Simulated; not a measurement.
# Mo2N: pressure series

Take Mo$_{2}$N in the anti-anatase structure (space group I4_1/amd, No. 141; a = 4.255 Å, c = 7.926 Å) as the base.

Cell and atoms are relaxed at each pressure.

Level of theory: r2SCAN, PAW, 500 eV (without spin-orbit coupling), earlier PAW set.

```json
[
 {"case": "base", "c/a ratio": "1.863", "density": "9.53 g/cm³"},
 {"case": "pressure −2 GPa", "c/a ratio": "1.865", "density": "9.47 g/cm³"},
 {"case": "pressure −1 GPa", "c/a ratio": "1.864", "density": "9.50 g/cm³"},
 {"case": "pressure 3 GPa", "c/a ratio": "1.860", "density": "9.62 g/cm³"},
 {"case": "pressure 7 GPa", "c/a ratio": "1.857", "density": "9.73 g/cm³"},
 {"case": "pressure 15 GPa", "c/a ratio": "1.851", "density": "(withheld)"},
 {"case": "pressure 30 GPa", "c/a ratio": "1.843", "density": "10.32 g/cm³"},
 {"case": "pressure 50 GPa", "c/a ratio": "1.835", "density": "10.76 g/cm³"},
 {"case": "pressure 75 GPa", "c/a ratio": "(withheld)", "density": "11.25 g/cm³"},
 {"case": "pressure 100 GPa", "c/a ratio": "1.820", "density": "11.69 g/cm³"}
]
```

Task: Some entries are withheld; estimate them.

Result: 
- pressure 15 GPa, density: 9.95 g/cm³
- pressure 75 GPa, c/a ratio: 1.826

Load acts through the strain it causes; cell and atoms are relaxed under it. No phonon test of stability was made. No other phases were tried under pressure. The final runs are not spin-polarised.
